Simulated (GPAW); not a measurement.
A self-consistent single point of GeP₃O₆ (R-3, 20 atoms in the cell) with GPAW.

Method of the run: BLYP, GPAW PAW datasets BLYP (made by gpaw-setup) (plane waves; GPAW).

```xyz
20
Lattice="6.2736 3.6221 3.2134 -6.2736 3.6221 3.2134 0.0000 -7.2442 3.2134" Properties=species:S:1:pos:R:3 pbc="T T T"
Ge     0.0000     0.0000     4.8201
Ge     0.0000     0.0000     0.0000
P     -1.1774    -2.2408     7.4319
P      1.1774     2.2408     2.2083
P      2.5293     0.1007     7.4319
P     -2.5293    -0.1007     2.2083
P     -1.3519     2.1401     7.4319
P      1.3519    -2.1401     2.2083
O     -1.0420     6.0076     5.3976
O      1.0420    -6.0076     4.2426
O     -4.6818    -3.9062     5.3976
O      4.6818     3.9062     4.2426
O      5.7238    -2.1014     5.3976
O     -5.7238     2.1014     4.2426
O     -0.4480    -1.8422     6.1721
O      0.4480     1.8422     3.4681
O      1.8194     0.5331     6.1721
O     -1.8194    -0.5331     3.4681
O     -1.3714     1.3091     6.1721
O      1.3714    -1.3091     3.4681
```

Reference input (self-consistent single point, DFT LDA (Perdew-Wang 92), plane waves, GPAW PAW datasets LDA (gpaw-data 1.0.1)): mode = pw; ecut = 950 eV; xc = LDA; kpts = 3 3 3; mesh shift (steps) = 0 0 0; occupations.name = fermi-dirac; occupations.width = 0 eV; nbands = -6; convergence.density = 1e-05 e/electron; convergence.energy = 1e-05 eV/electron; convergence.bands = -4; symmetry.symmorphic = false. This run's input differs from it in these lines:

```diff
@@ -31,3 +31,3 @@
 calc = GPAW(mode={'name': 'pw', 'ecut': 950},
-            xc='LDA',
+            xc='BLYP',
             kpts=(3, 3, 3),
```

Its files differ too (potentials: GPAW PAW datasets BLYP (made by gpaw-setup)).

Output, abridged:

```
     iter     time        total  log10-change:
                         energy   eigst   dens
iter:   1 --:--:--  -144.489743   +0.38
iter:   2 --:--:--  -138.869460   -1.05  -0.74
iter:   3 --:--:--  -124.637672   -0.20  -0.79
iter:   4 --:--:--  -124.631750   -1.83  -1.18
iter:   5 --:--:--  -125.937640   -0.91  -1.21
iter:   6 --:--:--  -124.549108   -0.93  -1.32
iter:   7 --:--:--  -124.201368   -1.84  -1.68
iter:   8 --:--:--  -124.206184   -2.35  -1.89
iter:   9 --:--:--  -124.205011   -2.72  -2.23
iter:  10 --:--:--  -124.180822   -2.74  -2.20
iter:  11 --:--:--  -124.180195   -4.24  -2.69
   [... lines left out ...]
iter:  23 --:--:--  -124.178748c  -5.77  -3.64
iter:  24 --:--:--  -124.178746c  -6.22  -4.16
iter:  25 --:--:--  -124.178746c  -7.42c -4.37
iter:  26 --:--:--  -124.178747c  -7.01  -4.38
iter:  27 --:--:--  -124.178746c  -7.22  -4.41
iter:  28 --:--:--  -124.178746c  -7.73c -4.68
iter:  29 --:--:--  -124.178746c  -7.67c -4.72
iter:  30 --:--:--  -124.178746c  -7.72c -4.71
iter:  31 --:--:--  -124.178746c  -8.50c -4.82
iter:  32 --:--:--  -124.178746c  -8.62c -4.87
iter:  33 --:--:--  -124.178746c  -8.58c -4.90
iter:  34 --:--:--  -124.178746c  -8.71c -4.96
iter:  35 --:--:--  -124.178746c  -9.00c -5.12c
Converged after 35 iterations.

Dipole moment: (-0.000000, 0.000000, 0.000000) |e|*Ang

Energy contributions relative to reference atoms: (reference = -194578.998134)

Kinetic:       +150.136305
Potential:     -151.342861
External:        +0.000000
XC:            -124.962643
Entropy (-ST):   +0.000000
Local:           +1.990453
SIC:             +0.000000
--------------------------
Free energy:   -124.178746
Extrapolated:  -124.178746

Showing only first 2 kpts
 Kpt  Band  Eigenvalues  Occupancy
  0    53     -0.68121    2.00000
  0    54     -0.36032    2.00000
  0    55      2.88641    0.00000
  0    56      2.88642    0.00000

  1    53     -0.65935    2.00000
  1    54     -0.23551    2.00000
  1    55      2.78089    0.00000
  1    56      2.82903    0.00000

Fermi level: 1.33273

Gap: 2.596 eV
Transition (v -> c):
   [... lines left out ...]
  0 Ge    0.00000    0.00000   -0.00000
  1 Ge   -0.00000    0.00000    0.00000
  2 P    -0.45136   -0.52644    0.05725
  3 P     0.45136    0.52644   -0.05725
  4 P     0.68159   -0.12767    0.05725
   [... 15 lines left out ...]

Stress tensor:
    -0.011404     0.000000     0.000000
     0.000000    -0.011404     0.000000
     0.000000     0.000000    -0.024174
Stress (GPa, Voigt): [-1.8272 -1.8272 -3.8731  0.      0.      0.    ]
```

The run converged in 35 iterations. GPAW prints stress with tension positive. Against the reference run the largest force goes from 0.349 to 0.696 eV/Å and the gap on the mesh goes from 2.521 to 2.596 eV.

At such cutoffs GPAW's stress carries a finite-basis (Pulay) error, which enters relaxed cells too; its log prints stress with tension positive.

The starting cell comes from a database of computed structures (which also holds hypothetical and non-ambient phases and stackings), without a prior relaxation at this level.

Cost on one core of a shared machine: roughly 10 min.
